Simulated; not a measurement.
Starting geometry of a relaxation of a model of amorphous indium oxide (In24O35), as a machine-learned potential (CHGNet) left it. It is a model cell: composition and starting density were chosen by hand, and all elements were melted together. Formal charges leave 2 electrons over.

```
CELL_PARAMETERS angstrom
      9.70938     0.00000     0.00000
      0.00000     9.70938     0.00000
      0.00000     0.00000     9.70938
ATOMIC_POSITIONS crystal
  In 0.27649 0.28477 0.88658
  In 0.35460 0.16145 0.25391
  In 0.89654 0.60094 0.30540
  In 0.03487 0.75489 0.63882
  In 0.35893 0.59804 0.66820
  In 0.73582 0.44198 0.02459
  In 0.00259 0.19498 0.06411
  In 0.93920 0.36588 0.69107
  In 0.10718 0.56880 0.99095
  In 0.54616 0.52136 0.32623
  In 0.18675 0.06243 0.60117
  In 0.76804 0.21430 0.31159
  In 0.47253 0.90781 0.72073
  In 0.16400 0.38378 0.40048
  In 0.61887 0.87481 0.32039
  In 0.01826 0.98595 0.32490
  In 0.77620 0.00274 0.60438
  In 0.48239 0.72826 0.02466
  In 0.70706 0.62742 0.63985
  In 0.85947 0.81123 0.95824
  In 0.59733 0.07995 0.99815
  In 0.19505 0.92348 0.96109
  In 0.60679 0.29184 0.70844
  In 0.23494 0.69356 0.29981
  O  0.37469 0.36186 0.32674
  O  0.22971 0.17155 0.07586
  O  0.67344 0.86394 0.06551
  O  0.23682 0.57697 0.49173
  O  0.58314 0.92271 0.53368
  O  0.27094 0.50000 0.84503
  O  0.55325 0.08535 0.22150
  O  0.55687 0.53776 0.09323
  O  0.71000 0.67762 0.39990
  O  0.03609 0.77017 0.35588
  O  0.52257 0.69825 0.78243
  O  0.49634 0.26627 0.89779
  O  0.54438 0.48314 0.57697
  O  0.75293 0.44043 0.79745
  O  0.79755 0.00449 0.36215
  O  0.88655 0.61138 0.06259
  O  0.03705 0.35674 0.91247
  O  0.99404 0.96401 0.56955
  O  0.00262 0.96622 0.07757
  O  0.74630 0.42546 0.27832
  O  0.41915 0.92892 0.94310
  O  0.24987 0.72573 0.07598
  O  0.11138 0.28206 0.58468
  O  0.81187 0.80265 0.73141
  O  0.45244 0.72868 0.27956
  O  0.78020 0.23411 0.57646
  O  0.19621 0.09214 0.81281
  O  0.99494 0.21128 0.28546
  O  0.92568 0.56506 0.58139
  O  0.26862 0.83614 0.65317
  O  0.77616 0.22266 0.06479
  O  0.09553 0.51316 0.23395
  O  0.05997 0.75886 0.86572
  O  0.63835 0.06080 0.77763
  O  0.22984 0.04108 0.38599
```

These are PBE, scalar-relativistic without spin-orbit coupling (plane waves to 420 eV, PAW) values and carry that method's errors. Sampling: the zone centre alone; Fermi-Dirac width 0.02 eV; no spin polarisation. The cell is held.

Bonds are counted up to In-In 3.12 Å, In-O 2.88 Å, O-O 1.58 Å. Two cations that share two anions don't count as bonded, nor two that share one unless they lie closer than In-In 3.04 Å.

**Question.** What does the relaxation do?

**Answer.** The energy falls by 10 meV/atom in 13 steps, and the largest force component goes from 0.35 to 0.018 eV/Å. The run converged. A later point on a denser mesh shows stress components of up to 4.9 GPa. Mean coordination at one set of cut-offs (metal atoms count anions alone where O, N, F or Cl are present): In 5.46 to 5.38, O 3.74 to 3.69.

**Question.** Which 12 atoms move most, and how (Å, apart from the cell's own change and a common shift)?

**Answer.** 
```tsv
atom	dx	dy	dz
O54	-0.13	0.46	0.34
In22	-0.05	-0.21	-0.44
O43	0.01	-0.11	-0.46
O28	-0.01	0.37	0.30
In14	0.22	0.30	0.24
O51	-0.31	0.25	0.19
O50	0.23	-0.09	0.35
In12	-0.08	-0.16	-0.38
In5	0.16	-0.34	0.15
O57	-0.06	-0.28	-0.26
O26	0.00	0.32	0.20
O52	-0.14	-0.23	-0.26
```
